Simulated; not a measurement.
We look at the energy of one form of Si over another. The value is E(A) − E(B), in meV per atom.

A: Si (P6₄22), 3 atoms in the cell; this is a structure built by hand that this text hasn't matched to a measured one, k-point mesh 12×12×8 on the run's own vectors.
```xyz
3
Lattice="3.9055 0.0000 0.0000 -1.9528 3.3823 0.0000 0.0000 0.0000 4.1158" Properties=species:S:1:pos:R:3 pbc="T T T"
Si     1.9527     0.0000     1.3719
Si     2.9292     1.6911     2.7439
Si     0.9764     1.6912     0.0000
```

B: Si (diamond, Fd-3m), 2 atoms in the cell, k-point mesh 10×10×10 on the run's own vectors.
```
CELL_PARAMETERS angstrom
      0.00000     2.73485     2.73485
      2.73485     0.00000     2.73485
      2.73485     2.73485     0.00000
ATOMIC_POSITIONS crystal
  Si 0.75000 0.75000 0.75000
  Si 0.50000 0.50000 0.50000
```

Computed with an electronic-structure code (plane waves, PAW), its PAW set soft_1, cutoff 420 eV. The structures are at rest with PBE; other levels are single points on them. HSE06 runs on coarser k-point meshes, mended by the PBE difference between the two meshes. Neutral cells; Fermi-Dirac smearing of at most 0.05 eV in the solids, energies taken to zero width. The lattices are those relaxed with PBE, so at other levels the solids can be strained, which adds to the spread. A dispersion term (D3(BJ), or D4 for r2SCAN) was computed beside these levels and is taken off wherever the name lacks it. Space groups of crystals are read within 0.01 Å. No zero-point or thermal terms. The state moves with the level: A is free of partly filled levels with HSE06 but metallic or partly filled with PBE. No phonons were computed, so the higher form may be unstable once its symmetry is let go.

Task: Predict the value from PBE.

Result: 202 meV/atom for A less B, so Si (diamond, Fd-3m) (B) lies lower.

Task: List the value at the remaining levels and say how far they part.

Result: 
```csv
Method,value (meV/atom),less PBE
HSE06,224,22
```

The levels shown span 22 meV/atom, from PBE (202) to HSE06 (224).

The program is an electronic-structure code.
